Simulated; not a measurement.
PBE against r2SCAN: TiB2, x(Hf) = 0.5, 12 atoms, Cmcm

The parent structure is TiB₂ (space group P6/mmm, No. 191; a = 3.032 Å, c = 3.224 Å).

(Cell as relaxed with PBE.)

Levels (PAW, earlier PAW set): PBE (420 eV, without spin-orbit coupling); r2SCAN (500 eV, no spin-orbit coupling).

Each level relaxes its own structure.

```csv
base,PBE,r2SCAN
volume per atom,8.56 Å³,8.52 Å³
lattice parameter a,3.032 Å,3.025 Å
band gap,zero,zero
```

Perturbation: Hf replaces 50.0 % of the Ti, ordered in a cell of 12 atoms (starting symmetry Cmcm) and fully relaxed.

| quantity | PBE | r2SCAN |
|---|---|---|
| volume per atom | 9.29 Å³ | 9.23 Å³ |
| mixing energy (to 0.01 eV only: unlike meshes or grids) | +0.02 eV/atom | +0.02 eV/atom |
| band gap | zero | zero |

PBE's volume per atom lies 0.06 Å³ above r2SCAN's (0.6 %); the two agree on the mixing energy and band gap. Neither level is exact; r2SCAN is the comparison here, not a measurement.

Each cell is one ordered arrangement of few atoms, which overstates ordering effects compared with a random alloy. Whether these cells are dynamically stable was not tested. The final runs are not spin-polarised.
